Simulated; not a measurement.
```yaml
crystal:
  lattice:
    - [-0.00563, 4.67348, 4.68837]
    - [4.67348, -0.00563, 4.68837]
    - [4.66785, 4.66785, 0.00000]
  atoms:
    - { symbol: Ga, position: [0.00195, 0.99853, 0.99976] }
    - { symbol: Ga, position: [0.00195, 0.99853, 0.49976] }
    - { symbol: In, position: [0.99946, 0.49946, 0.00054] }
    - { symbol: In, position: [0.99946, 0.49946, 0.50054] }
    - { symbol: Ga, position: [0.49880, 0.99880, 0.00120] }
    - { symbol: Ga, position: [0.49880, 0.99880, 0.50120] }
    - { symbol: Ga, position: [0.49853, 0.50195, 0.99976] }
    - { symbol: Ga, position: [0.49853, 0.50195, 0.49976] }
    - { symbol: N, position: [0.13189, 0.10407, 0.13202] }
    - { symbol: N, position: [0.13189, 0.10407, 0.63202] }
    - { symbol: N, position: [0.14001, 0.64001, 0.10999] }
    - { symbol: N, position: [0.14001, 0.64001, 0.60999] }
    - { symbol: N, position: [0.62529, 0.12529, 0.12471] }
    - { symbol: N, position: [0.62529, 0.12529, 0.62471] }
    - { symbol: N, position: [0.60407, 0.63189, 0.13202] }
    - { symbol: N, position: [0.60407, 0.63189, 0.63202] }
```

The mixing enthalpy is taken against the end members in the zinc blende type (which need not be the stable form of GaN and InN), relaxed in the same cell and mesh.

Level of theory: PBE (plane waves to 420 eV, PAW). No spin–orbit coupling; PBE gaps are too small against experiment. Its k-point mesh 4×4×4, Fermi–Dirac width 0.01 eV.

Give the composition and order of this alloy cell, and its volume, bond lengths, mixing enthalpy and gap.

A 16-atom cell of (Ga,In)N started in the zinc blende structure, site fractions Ga 0.750, In 0.250, short-range order -0.11 in the first shell of the mixed sites (0 is random, a negative value favours unlike neighbours), space group Amm2 at the end, an ordered arrangement that its symmetry holds.
| Item | Value |
|---|---|
| volume per atom | 12.80 Å³ |
| Ga–N bonds | 1.995 Å on average, from 1.941 to 2.036 (24) |
| In–N bonds | 2.125 Å on average, from 2.112 to 2.138 (8) |
| mixing enthalpy per site of the mixed sublattice | 106 meV |
| departure of the mean lattice parameter from Vegard's line | under 0.15 %, inside the noise of the relaxations |
| PBE gap over the mesh and listed points off it | 0.66 eV |
